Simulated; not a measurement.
Step 2 of the relaxation of H interstitial in CoSi (P2_13), charge 0: positions (Å) and forces (eV/Å). Level of theory: PBE, PAW (plane waves to 420 eV). 4×4×4 shifted k-points, no spin polarisation. The relaxation began from host sites. No random moves were made, so the site's symmetry is held. Other starts of this defect can end lower.

```
65
Lattice="8.8608 0.0000 0.0000 0.0000 8.8608 0.0000 0.0000 0.0000 8.8608" Properties=species:S:1:pos:R:3:forces:R:3 pbc="T T T"
Co     0.6437     0.6437     0.6437    0.0662    0.0662    0.0662
Co     1.5718     3.7851     2.8550    0.1090   -0.1876   -0.0482
Co     2.8550     1.5718     3.7851   -0.0482    0.1090   -0.1876
Co     3.7851     2.8550     1.5718   -0.1876   -0.0482    0.1090
Si     0.6644     1.5031     2.9199   -0.7956   -0.4398    0.1967
Si     1.5031     2.9199     0.6644   -0.4398    0.1967   -0.7956
Si     2.9199     0.6644     1.5031    0.1967   -0.7956   -0.4398
Si     3.7432     3.7432     3.7432    0.2353    0.2353    0.2353
Co     0.6424     0.6400     5.0759    0.0481    0.0692   -0.0401
Co     1.5686     3.7914     7.2805   -0.0093   -0.0167    0.0366
Co     2.8579     1.5742     8.2147    0.0042    0.0263    0.0780
Co     3.7837     2.8544     5.9991   -0.0247   -0.0012   -0.0576
Si     0.6929     1.5198     7.3387   -0.0237   -0.0277   -0.0315
Si     1.5152     2.9080     5.1296   -0.0305    0.0223    0.1402
Si     2.9093     0.6910     5.9530   -0.0011   -0.0372    0.0840
Si     3.7325     3.7384     8.1589    0.0174    0.0338   -0.0451
Co     0.6400     5.0759     0.6424    0.0692   -0.0401    0.0481
Co     1.5742     8.2147     2.8579    0.0263    0.0780    0.0042
Co     2.8544     5.9991     3.7837   -0.0012   -0.0576   -0.0247
Co     3.7914     7.2805     1.5686   -0.0167    0.0366   -0.0093
Si     0.6910     5.9530     2.9093   -0.0372    0.0840   -0.0011
Si     1.5198     7.3387     0.6929   -0.0277   -0.0315   -0.0237
Si     2.9080     5.1296     1.5152    0.0223    0.1402   -0.0305
Si     3.7384     8.1589     3.7325    0.0338   -0.0451    0.0174
Co     0.6412     5.0704     5.0702    0.0116   -0.0188   -0.0328
Co     1.5714     8.2176     7.2880   -0.0058   -0.0015    0.0159
Co     2.8565     6.0034     8.2143    0.0163   -0.0200   -0.0033
Co     3.7873     7.2877     5.9998   -0.0274    0.0230   -0.0209
Si     0.6929     5.9520     7.3387   -0.0111    0.0189   -0.0076
Si     1.5193     7.3372     5.1254    0.0032   -0.0049    0.0091
Si     2.9098     5.1261     5.9484   -0.0001    0.0196    0.0104
Si     3.7370     8.1646     8.1620    0.0218   -0.0252   -0.0370
Co     5.0759     0.6424     0.6400   -0.0401    0.0481    0.0692
Co     5.9991     3.7837     2.8544   -0.0576   -0.0247   -0.0012
Co     7.2805     1.5686     3.7914    0.0366   -0.0093   -0.0167
Co     8.2147     2.8579     1.5742    0.0780    0.0042    0.0263
Si     5.1296     1.5152     2.9080    0.1402   -0.0305    0.0223
Si     5.9530     2.9093     0.6910    0.0840   -0.0011   -0.0372
Si     7.3387     0.6929     1.5198   -0.0315   -0.0237   -0.0277
Si     8.1589     3.7325     3.7384   -0.0451    0.0174    0.0338
Co     5.0702     0.6412     5.0704   -0.0328    0.0116   -0.0188
Co     5.9998     3.7873     7.2877   -0.0209   -0.0274    0.0230
Co     7.2880     1.5714     8.2176    0.0159   -0.0058   -0.0015
Co     8.2143     2.8565     6.0034   -0.0033    0.0163   -0.0200
Si     5.1254     1.5193     7.3372    0.0091    0.0032   -0.0049
Si     5.9484     2.9098     5.1261    0.0104   -0.0001    0.0196
Si     7.3387     0.6929     5.9520   -0.0076   -0.0111    0.0189
Si     8.1620     3.7370     8.1646   -0.0370    0.0218   -0.0252
Co     5.0704     5.0702     0.6412   -0.0188   -0.0328    0.0116
Co     6.0034     8.2143     2.8565   -0.0200   -0.0033    0.0163
Co     7.2877     5.9998     3.7873    0.0230   -0.0209   -0.0274
Co     8.2176     7.2880     1.5714   -0.0015    0.0159   -0.0058
Si     5.1261     5.9484     2.9098    0.0196    0.0104   -0.0001
Si     5.9520     7.3387     0.6929    0.0189   -0.0076   -0.0111
Si     7.3372     5.1254     1.5193   -0.0049    0.0091    0.0032
Si     8.1646     8.1620     3.7370   -0.0252   -0.0370    0.0218
Co     5.0750     5.0750     5.0750    0.0053    0.0053    0.0053
Co     6.0029     8.2172     7.2875   -0.0159   -0.0051    0.0089
Co     7.2875     6.0029     8.2172    0.0089   -0.0159   -0.0051
Co     8.2172     7.2875     6.0029   -0.0051    0.0089   -0.0159
Si     5.1246     5.9515     7.3397    0.0062    0.0065   -0.0062
Si     5.9515     7.3397     5.1246    0.0065   -0.0062    0.0062
Si     7.3397     5.1246     5.9515   -0.0062    0.0062    0.0065
Si     8.1657     8.1657     8.1657    0.0011    0.0011    0.0011
H      2.2800     2.2800     2.2800    0.7161    0.7161    0.7161
```

The cell's energy here lies 0.23 eV above the relaxed end, reached after 7 steps.
